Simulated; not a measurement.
**Response to strain in AlN**

Consider AlN in the zinc blende structure (space group F-43m, No. 216).

```
AlN
1.0
    0.00000     2.20159     2.20159
    2.20159     0.00000     2.20159
    2.20159     2.20159     0.00000
Al N
1 1
Direct
  0.00000   0.00000   0.00000
  0.25000   0.25000   0.25000
```

Cartesian axes are those of the cell as printed.

Strains are applied to the cell and any free atomic positions relax.

Calculations: unnamed code, PBE, PAW, cutoff 420 eV, scalar-relativistic without spin-orbit coupling.

```json
[
 {"uniaxial strain ε_zz (%)": "-3", "band gap (eV)": "3.16"},
 {"uniaxial strain ε_zz (%)": "-2.5", "band gap (eV)": "?"},
 {"uniaxial strain ε_zz (%)": "-2", "band gap (eV)": "3.21"},
 {"uniaxial strain ε_zz (%)": "-1.5", "band gap (eV)": "3.24"},
 {"uniaxial strain ε_zz (%)": "-1", "band gap (eV)": "3.26"},
 {"uniaxial strain ε_zz (%)": "-0.5", "band gap (eV)": "3.29"},
 {"uniaxial strain ε_zz (%)": "0", "band gap (eV)": "3.31"}
]
```

Fit E_g = E₀ + Dε (ε in %) to the rows shown and predict the withheld row.

Least squares on the printed values gives E₀ = 3.31 eV, D = 50.6 meV per % of strain (largest residual 0.00 eV); this predicts 3.19 eV, and the run gives 3.19 eV, in agreement.

Stability against distortions was not tested. This is not the structure that AlN has at room temperature and ambient pressure.
